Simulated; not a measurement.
A one-dimensional HgTe body, 8 atoms a period, off equilibrium:

```xyz
8
Lattice="14.0000 0.0000 0.0000 0.0000 14.0000 0.0000 0.0000 0.0000 5.9000" Properties=species:S:1:pos:R:3 pbc="T T T"
Hg     5.5250     5.5250     0.0000
Te     5.5250     5.5250     2.9500
Te     5.5250     8.4750     0.0000
Hg     5.5250     8.4750     2.9500
Te     8.4750     5.5250     0.0000
Hg     8.4750     5.5250     2.9500
Hg     8.4750     8.4750     0.0000
Te     8.4750     8.4750     2.9500
```

Method: PBE (plane waves to 420 eV, PAW). Mesh 1×1×52. No spin polarisation. Periodic along z alone, with about 11 Å of vacuum beside it. A hypothetical model. Values not marked SOC lack spin–orbit coupling. Fermi–Dirac width 0.02 eV.

**Question.** What forces act on the atoms (eV/Å, in the order given)?

**Answer.** 
```
atom      Fx      Fy     Fz
----  ------  ------  -----
Hg1    0.091   0.091  0.000
Te2   -0.491  -0.491  0.000
Te3   -0.491   0.491  0.000
Hg4    0.091  -0.091  0.000
Te5    0.491  -0.491  0.000
Hg6   -0.091   0.091  0.000
Hg7   -0.091  -0.091  0.000
Te8    0.491   0.491  0.000
```
